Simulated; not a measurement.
## Point defect Al on the C site (Al_C) in 3C silicon carbide

Level of theory: PBE, PAW (plane waves to 420 eV). Cell: 64 sites, 2×2×2; final energies on a 2×2×2 shifted mesh. Site at the start: the C site. Finite-size correction: monopole term and site-potential alignment. Dielectric constants: PBE linear response of the host. Host gap at this level: 1.37 eV. These values are not converged in cell size to better than tenths of an eV. PBE underestimates the host's gap, which shifts levels and can delocalise carriers. Spin–orbit coupling is left out. Each state is the lowest found from its start.

Formation energies E_f are given with the Fermi level at the valence-band maximum. Chemical conditions: C-rich (Δμ(C) = 0.00 eV, Δμ(Al) = -0.16 eV, bounded by Al4C3 (R-3m); only phases computed here count, gases as isolated molecules at 0 K). Reference phases: Al: fcc Al, C: graphite.

```json
[
 {"charge": "+1*", "moment (μB)": "not spin-polarised", "largest move off a lattice site (Å)": "0.35", "image correction with alignment (eV)": "–", "E_f, C-rich (eV)": "–"},
 {"charge": "0", "moment (μB)": "1.0", "largest move off a lattice site (Å)": "0.32", "image correction with alignment (eV)": "0.00", "E_f, C-rich (eV)": "7.37"},
 {"charge": "−1†", "moment (μB)": "not spin-polarised", "largest move off a lattice site (Å)": "0.29", "image correction with alignment (eV)": "0.06", "E_f, C-rich (eV)": "–"}
]
```

* Not settled in this cell, so no level is given: charge +1: no spin-polarised start tried.

† Not settled in this cell, so no level is given: charge −1: a level filled in part, no spin-polarised start tried, level within 0.1 eV of a band edge or past it.

Flagged in the runs: a doubtful potential alignment.
